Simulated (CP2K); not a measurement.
A short convergence ladder for Cd₂SeS (P3m1, 4 atoms in the cell)

```yaml
crystal:
  lattice:
    - [4.31054, 0.00000, 0.00000]
    - [-2.15527, 3.73304, 0.00000]
    - [0.00000, 0.00000, 7.02889]
  atoms:
    - { symbol: Cd, position: [0.00000, 0.00000, 0.49023] }
    - { symbol: Cd, position: [0.33333, 0.66667, 0.00964] }
    - { symbol: Se, position: [0.33333, 0.66667, 0.62575] }
    - { symbol: S, position: [0.00000, 0.00000, 0.12238] }
```

Base method: LDA (Pade form), GPW, DZVP-MOLOPT-SR-GTH basis, GTH-PADE potentials (GTH_POTENTIALS) run with CP2K.

Base settings: CUTOFF = 500 Ry; REL_CUTOFF = 40 Ry; SMEAR/METHOD = FERMI_DIRAC; ELECTRONIC_TEMPERATURE = 580.23 K; KPOINTS/SCHEME = MONKHORST-PACK 3 3 2; GAMMA_CENTERED = T; XC_FUNCTIONAL = PADE; Cd/BASIS_SET = DZVP-MOLOPT-SR-GTH-q12; Cd/POTENTIAL = GTH-PADE-q12; Se/BASIS_SET = DZVP-MOLOPT-SR-GTH-q6.

Core times come from one kind of shared machine, to one figure; runs under 30 s give none.

**The size of the supercell around a displaced atom**

On Cd₂SeS (P3m1, 8 atoms in the cell), and larger cells.

Steps: 2 x 1 x 1 supercell, one Cd atom moved by 0.02 angstrom along z; 2 x 2 x 1 supercell, one Cd atom moved by 0.02 angstrom along z; 2 x 2 x 2 supercell, the same. The k-meshes are 2 x 3 x 2, 2 x 2 x 2 and 2 x 2 x 1, so the sampling along the second axis also gets denser from 8 to 16 atoms, and only the last two sizes have equal sampling.

Only quantities that move along the ladder and can be compared are tabulated.

```tsv
atoms	largest change of a force by the displacement (eV/Å)	core time / last (rough)
8	0.0836	0.2
16	0.0783	0.4
32	0.0850	1
```

Smallest size that holds the largest change of a force by the displacement within 0.005 eV/Å: not settled: the last two steps still differ by 0.0066 eV/Å, over half the tolerance, so the ladder does not show it.

On the base run: the starting cell comes from a database of computed structures (which also holds hypothetical and non-ambient phases and stackings), without a prior relaxation at this level. Its lattice was rescaled by up to half a per cent. Values carry the incompleteness of an atom-centred basis. In the base run, with a pressure of about -4 GPa the cell is away from its equilibrium volume at this level.

Geometry of the last row (32 atoms), against that cell: 2 x 2 x 2 supercell, one Cd atom moved by 0.02 angstrom along z.
